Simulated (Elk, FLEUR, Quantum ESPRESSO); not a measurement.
GdB₂Ru₃ (P6/mmm, 6 atoms in the cell) computed with different codes at matched settings

Self-consistent single point.

```xyz
6
Lattice="5.4416 0.0000 0.0000 -2.7208 4.7126 0.0000 0.0000 0.0000 2.9929" Properties=species:S:1:pos:R:3 pbc="T T T"
Gd     0.0000     0.0000     0.0000
B      0.0000     3.1417     0.0000
B      2.7208     1.5709     0.0000
Ru     2.7208     0.0000     1.4965
Ru     1.3604     2.3563     1.4965
Ru    -1.3604     2.3563     1.4965
```
Moments meant for the start (each program seeds them in its own way; μB, in the order of the atoms Gd B B Ru Ru Ru): 7.0 0.0 0.0 2.0 2.0 2.0.

All programs got the same cell, k-point mesh and kind of occupations, and the same starting moments (in Elk's words: spinpol = true; swidth = 0.00367493 Ha); potentials, basis and cutoffs are each program's usual ones.

```tsv
code	model	size of the net moment (μB/atom)	cutoff
Elk	PBEsol, all-electron FP-LAPW, Elk's shipped species files, APW+lo basis with extra local orbitals	1.13	rgkmax 8
FLEUR	PBEsol, all-electron FLAPW (FLEUR), scalar-relativistic valence	1.13	Kmax 4.5 1/bohr
Quantum ESPRESSO	PBEsol, SSSP 1.1.2 efficiency (PBE) pseudopotentials	1.13	60 Ry
```

The spread over the programs that give each value: size of the net moment within 0.00 μB/atom.

The starting cell comes from a database of computed structures (which also holds hypothetical and non-ambient phases and stackings), without a prior relaxation at this level. Its lattice was rescaled by a random factor within 2.5 % of one. On Elk's run: Spin-orbit coupling is off. With one Gd atom in the cell the Gd moments can only be parallel to each other; the Ru atoms end with small moments (about 0.09 μB each) opposite to Gd. With U or open f shells several self-consistent states can exist. The f electrons are in the valence without U or exact exchange, which can misplace them near the Fermi level. Spin-orbit terms, which matter for f shells, are left out. Values depend on the basis (sphere radii, cutoffs, local orbitals), which need not be converged. Without a gap this mesh is coarse (it stands for a supercell whose shortest vector is 18 Å).

Task: What could make the programs differ, and what cannot be compared?

Result: The net moments agree to the digits shown. Differences in other values can come from the potentials, where these differ, and from what each basis and cutoff leave unconverged. The valence holds different numbers of electrons (FLEUR 66, Quantum ESPRESSO 72). The zero of total energies and Fermi levels follows the potentials and each program's conventions, so they are not compared here. Elk and FLEUR treat all electrons, but the usual bases taken here (sphere radii, linearisation, local orbitals, empty states) were not tested for convergence, so the values are no reference for the others. Site moments depend on each program's spheres or projections; the total moment of the cell does not.

The shared mesh is coarse (it stands for a supercell whose shortest vector is 18 Å), so the values are not converged in it.

Left out of this page: unnamed code (with a known weakness of the program).
